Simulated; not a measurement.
Given:

```xyz
2
Lattice="3.8995 0.0000 0.0000 0.0000 3.8995 0.0000 1.9497 -1.9497 2.8871" Properties=species:S:1:pos:R:3 pbc="T T T"
Te     1.9497     0.0000     1.4435
Be     0.0000     0.0000     0.0000
```

No spin polarisation.

All numbers come from plane-wave PAW DFT at the PBE level (unnamed code 420 eV), no spin-orbit coupling. k-mesh 10×10×10 (Γ-centred); smearing 0.05 eV (Fermi–Dirac).

Question: Predict the gap character.

Answer: Indirect, Γ → X.

Question: Estimate the electron mass.

Answer: 1.7 mₑ along k, 0.26 mₑ across (at X).

Question: Predict the pressure (mean of the normal stresses, compression positive).

Answer: 2.05 GPa.

Question: Predict the band gap.

Answer: 1.75 eV.

Spin-orbit coupling, missing from the scalar runs, can matter with Te. The cells carry an imposed strain or load. Effective masses come from finite differences of ±0.01 Å⁻¹. Along k means along the line from Γ to the band edge. No phonon test of stability was made. The cell was made from BeTe in the zinc blende structure (space group F-43m, No. 216) by this change: biaxial strain −2.63 %, plane normal [001], relaxed out of plane.
